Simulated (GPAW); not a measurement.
# Short convergence ladders for CaI₂ (P-3m1, 3 atoms in the cell)

```xyz
3
Lattice="4.5516 0.0000 0.0000 -2.2758 3.9418 0.0000 0.0000 0.0000 7.2459" Properties=species:S:1:pos:R:3 pbc="T T T"
Ca     0.0000     0.0000     0.0000
I      0.0000     2.6279     1.7702
I      2.2758     1.3139     5.4757
```

Base method: LDA (Perdew-Wang 92), GPAW PAW datasets LDA (gpaw-data 1.0.1) (plane waves; GPAW).

Base settings: mode = pw; ecut = 600 eV; xc = LDA; kpts = 3 3 2; mesh shift (steps) = 0 0 0; occupations.name = fermi-dirac; occupations.width = 0 eV; nbands = -8; convergence.density = 1e-05 e/electron; convergence.energy = 1e-05 eV/electron.

The count of work is k-points × plane waves × bands × iterations; it is no time. 

**The force threshold of a relaxation**

On CaI2 (P3m1, 3 atoms in the cell): one atom moved by 0.15 angstrom.

In this ladder: optimizer = BFGS.

The mesh stays at the base's, so the ladder's end is converged at best in this setting alone.

Only quantities that move along the ladder and can be compared are tabulated.

```csv
fmax,free energy less the last step's (meV/atom),largest force left (eV/Å),relaxation steps
0.2 eV/Å,2.40,0.1858,3
0.1 eV/Å,0.21,0.0595,6
0.05 eV/Å,0.02,0.0208,7
0.03 eV/Å,0.02,0.0208,7
0.02 eV/Å,0.00,0.0027,8
0.01 eV/Å,0.00,0.0027,8
0.005 eV/Å,0.00,0.0027,8
0.002 eV/Å,0.00,0.0004,9
0.001 eV/Å,0.00,0.0004,9
```

Coarsest fmax that holds the free energy within 0.5 meV/atom of the last step, with all finer ones: 0.1 eV/Å; the step before is off by 2.4 meV/atom.

Coarsest fmax that holds the largest force left within 0.005 eV/Å of the last step, with all finer ones: 0.02 eV/Å; the step before is off by 0.020 eV/Å.

**The size of the supercell around a displaced atom**

On CaI₂ (P-3m1, 3 atoms in the cell), and larger cells.

In this ladder: occupations.width = 0.05 eV.

Steps: 1 x 1 x 1 supercell, one I atom moved by 0.02 angstrom along z; 2 x 1 x 1 supercell, one I atom moved by 0.02 angstrom along z; and so on, with the mesh thinned only roughly in proportion: 3 x 3 x 2 for 3 atoms, 2 x 3 x 2 for 6, 2 x 2 x 2 for 12, 2 x 2 x 1 for 24 and 1 x 2 x 1 for 36. The density of k-points thus varies along with the size, and part of the small differences may come from it.

Only quantities that move along the ladder and can be compared are tabulated.

| atoms | largest change of a force by the displacement (eV/Å) | count of work / last |
|---|---|---|
| 3 | 0.0520 | 0.014 |
| 6 | 0.0496 | 0.089 |
| 12 | 0.0483 | 0.14 |
| 24 | 0.0488 | 0.35 |
| 36 | 0.0483 | 1.0 |

Smallest size that holds the largest change of a force by the displacement within 0.002 eV/Å of the last step, with all finer ones: 6, at 0.089 of the last step's count of work; the step before is off by 0.0037 eV/Å.

On the base run: the starting cell comes from a database of computed structures (which also holds hypothetical and non-ambient phases and stackings), without a prior relaxation at this level. Its lattice was rescaled by up to half a per cent.
